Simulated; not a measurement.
Terminations of the (113) surface of silicon, measured from the surface '1 pair of surface atoms bonded, H on every dangling bond'. Atoms come from or go to: B: alpha boron, C: graphite, Cl: ½ Cl2(g), Ge: germanium, H: ½ H2(g), Si: silicon. ΔE is the energy of forming the row's surface from that one (negative: more stable at these reservoirs); the vacuum level's shift is aligned on the shared bottom. No zero-point or thermal terms. These are constructed structures in small cells; real faces may alloy, dewet or reconstruct in larger ones, and not all known structures of the face are among them. Slabs of about 17 Å, Fermi-Dirac smearing of 0.025 eV. Bottom of the slabs: built like the top, H on every dangling bond, free. Relaxed from the named starts with such symmetry as they have, on meshes of like density; energies extrapolated to zero smearing; spin only where a row says so; no spin-orbit coupling, no U. Brackets mark spin-polarised runs, whose order is one that fits the cell. Where a second, spin-polarised start was run, the lower counts. A dash marks a value that is undefined for that row (no clear gap, or no work function of a gapped slab) or was not read reliably on its mesh.

Level of theory: PBE (plane waves to 420 eV, PAW).

```csv
surface,atoms added per 1x1,ΔE per 1x1 (eV),slab gap (eV),shift of the vacuum level (eV),work function (eV)
"1 pair of surface atoms bonded, one H, on a one-bond Si at depth 0.4 Å [spin, 1.0 μB a cell]",-1.5 H,1.42,0.29,0.22,–
"1 pair of surface atoms bonded, C on one of 4 atoms under the surface, no caps (1 Si–Si bonds formed)","+0.5 C, -2 H, -0.5 Si",2.48,0.29,0.40,–
"1 pair of surface atoms bonded, Cl on a one-bond Si at depth 0.4 Å, H on the other 3 dangling bonds","+0.5 Cl, -0.5 H",-0.79,1.00,0.42,–
"1 pair of surface atoms bonded, H on 3 of 4 dangling bonds, none on a paired Si at depth 0.0 Å [spin, 1.0 μB a cell]",-0.5 H,0.56,0.27,0.04,–
"1 pair of surface atoms bonded, H on 3 of 4 dangling bonds, none on a one-bond Si at depth 0.4 Å [spin, 1.0 μB a cell]",-0.5 H,0.55,0.59,0.06,–
"1 pair of surface atoms bonded, CH3 on every dangling bond (like top atoms buckled by 0.5 Å)","+2 C, +4 H",-1.54,1.01,-0.89,–
"1 pair of surface atoms bonded, C on one of 4 atoms under the surface, Cl on every dangling bond (1 C–Si bonds formed; like top atoms buckled by 0.5 Å)","+0.5 C, +2 Cl, -2 H, -0.5 Si",-2.25,0.86,1.14,–
"1 pair of surface atoms bonded, B on one of 4 atoms under the surface, H on every dangling bond [spin start, no net moment]","+0.5 B, -0.5 Si",0.67,–,0.58,5.42
"1 pair of surface atoms bonded, Ge on the surface atoms and those under them, H on every dangling bond","+4 Ge, -4 Si",0.37,1.00,-0.05,–
"1 pair of surface atoms bonded, Ge on all atoms bonded under the surface atoms, Cl on every dangling bond","+2 Cl, +2 Ge, -2 H, -2 Si",-2.85,0.99,1.04,–
"1 pair of surface atoms bonded, Ge on the surface atoms and those under them, no caps","+4 Ge, -2 H, -4 Si",1.13,0.52,-0.04,–
"1 pair of surface atoms bonded, one Cl, on a paired Si at depth 0.0 Å [spin, 1.0 μB a cell]","+0.5 Cl, -2 H",___,___,0.72,–
```

Question: Complete the blanks.

Answer: 
- 1 pair of surface atoms bonded, one Cl, on a paired Si at depth 0.0 Å [spin, 1.0 μB a cell], ΔE per 1x1 (eV): 0.61
- 1 pair of surface atoms bonded, one Cl, on a paired Si at depth 0.0 Å [spin, 1.0 μB a cell], slab gap (eV): 0.35
